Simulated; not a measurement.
The parent structure is Bi$_{2}$Se$_{3}$ in the Bi2Te3 type structure (space group R-3m, No. 166; a = 4.0815 Å, c = 27.6641 Å (hexagonal axes)).

The values are results of PBEsol-D3(BJ) (PAW, no spin-orbit coupling), earlier PAW set, not measurements.

Before the change:

| Item | Value |
|---|---|
| c/a ratio | 6.778 |
| Volume per atom | 26.61 Å³ |
| Band gap | zero |

The change: cell and atoms relaxed at a pressure of 30 GPa.

Problem. Predict the new c/a ratio, volume per atom and band gap.

Solution. The c/a ratio goes up by 1.573 to 8.351; the volume per atom decreases by 7.30 Å³ to 19.31 Å³; the band gap stays zero, with the bands, barely apart before, now overlapping widely.

The mesh was chosen for an insulator and is coarse for the gapless case. This is not ordinary compression of the layered structure: at 30 GPa the cell has collapsed into another form of the same symmetry, in which a is much shorter, c is longer and the Se–Se contacts between the layers have shrunk from 3.28 to 2.69 Å. Real Bi2Se3 leaves the R-3m structure well below this pressure. Spin-orbit coupling, missing from the scalar runs, can matter with Bi. Load acts through the strain it causes; cell and atoms are relaxed under it. Stability against distortions was not tested. Competing high-pressure phases were not computed. The final runs are not spin-polarised. Gaps under 0.05 eV, about the width of the smearing, are given as zero. The zero or small gap of Bi2Se3 can change with the level of theory.
